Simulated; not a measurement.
For HgF (I4/mmm, No. 139; mercury(I) fluoride, Hg₂F₂, calomel type), r²SCAN-D4 (plane waves, PAW) gives:

```
Property                           Value
------------------------------  --------
equilibrium lattice constant a   3.636 Å
lattice parameter c             10.985 Å
```

What does HSE06 (plane waves, PAW) give for the same quantities?


- lattice constant a: 3.836 Å (grows by 5.5 %)
- lattice parameter c: 10.864 Å (shrinks by 1.1 %)

Changes are worked out from the printed values.

Unless a cell is named, each level is at its own relaxed cell (r²SCAN-D4 18.16, HSE06 19.98 Å³/atom).

Levels without +SOC leave out spin–orbit coupling, which shifts energies and cells of such heavy elements.

Caveats: the relaxation could not lower the start's symmetry, so the cell can be a saddle point above a distorted one (r²SCAN-D4, HSE06). The program's density-functional and Hartree–Fock values are scalar-relativistic unless marked +SOC, with PAW data made under PBE.
